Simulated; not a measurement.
# BAs, alloy series

Start from BAs in the zinc blende structure (space group F-43m, No. 216; a = 4.7677 Å).

The other end (x = 1) is LiAs in the zinc blende structure (space group F-43m, No. 216; a hypothetical phase, not in the database extracts checked): 22.17 Å³/atom, gap zero; this end may not be an ambient phase.

Li replaces a fraction x of B; each row is one arrangement (x, atoms in the cell, starting space group or random), fully relaxed.

Method: PBEsol (plane waves to 420 eV, PAW, spin-orbit coupling left out), earlier PAW set.

Notes on the quantities. mixing energy: to 0.01 eV only: unlike meshes or grids; against an end that may be hypothetical.

```json
[
 {"change": "base", "volume per atom": "13.55 Å³", "mixing energy": "–"},
 {"change": "x(Li) = 0.25, 8 atoms, P-43m", "volume per atom": "14.88 Å³", "mixing energy": "+0.11 eV/atom"},
 {"change": "x(Li) = 0.25, 8 atoms, I-42m", "volume per atom": "14.98 Å³", "mixing energy": "+0.04 eV/atom"},
 {"change": "x(Li) = 0.333, 6 atoms, I-4m2", "volume per atom": "16.08 Å³", "mixing energy": "-0.25 eV/atom"},
 {"change": "x(Li) = 0.333, 6 atoms, P3m1", "volume per atom": "15.62 Å³", "mixing energy": "-0.19 eV/atom"},
 {"change": "x(Li) = 0.5, 4 atoms, P-4m2", "volume per atom": "17.15 Å³", "mixing energy": "-0.35 eV/atom"},
 {"change": "x(Li) = 0.5, 4 atoms, R3m", "volume per atom": "16.37 Å³", "mixing energy": "-0.29 eV/atom"}
]
```

Each cell is one ordered arrangement of few atoms, which overstates ordering effects compared with a random alloy. Stability against distortions was not tested. The final runs are not spin-polarised. Under x(Li) = 0.333, 6 atoms, I-4m2, x(Li) = 0.333, 6 atoms, P3m1 and x(Li) = 0.5, 4 atoms, P-4m2 and more the cell changed shape so far that it is another structure.

The program is a first-principles code.
